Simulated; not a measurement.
Base system: BP in the zinc blende structure (space group F-43m, No. 216; a = 4.5202 Å). Axes: x, y, z lie along the cube axes.

Computed with PBEsol (PAW, no SOC), earlier PAW set.

A first run, uniaxial strain ε_zz = −1.63 %, gives secant values C11 ≈ 350 GPa and C12 ≈ 88 GPa from its stress. A second run applies uniaxial stress, 2 GPa tension along z.

Question: What does linear elasticity predict for Young's modulus in the second run, and what does the run give?

Answer: Linear elasticity: (C11 − C12)(C11 + 2 C12)/(C11 + C12) = 310 GPa. The run gives 320 GPa; the two agree within the rounding of these figures, so the response is close to linear at these strains.

Beyond what the load breaks, stability against distortions was not tested.
